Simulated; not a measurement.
Consider Te (space group P3_121, No. 152; a = 4.521 Å, c = 5.954 Å; made of chains). Axes: x lies along a and z along c of the hexagonal cell.

The values are results of PBE/PAW, no spin-orbit coupling, not measurements.

For the base:

| Quantity | Value |
|---|---|
| Pressure | 0.00 GPa |
| Shortest interatomic distance | 2.889 Å |

One thing is altered: strain tensor (xx, yy, zz, yz, xz, xy) = (+0.27, +0.85, −0.88, −0.70, +0.79, −0.17) %, atoms relaxed at fixed cell.

Question: How does this affect the pressure, largest internal atomic displacement, energy relative to the base and shortest interatomic distance?

Answer: The pressure (mean of the normal stresses, compression positive) goes from zero to 0.14 GPa; the largest internal atomic displacement comes out as 0.020 Å; the energy grows by 1.9 meV/atom; the shortest interatomic distance shrinks by 0.008 Å to 2.881 Å.

Stability against distortions was not tested. No dispersion term is included, though the crystal is made of layers, chains or molecules, so its spacings can come out too wide.
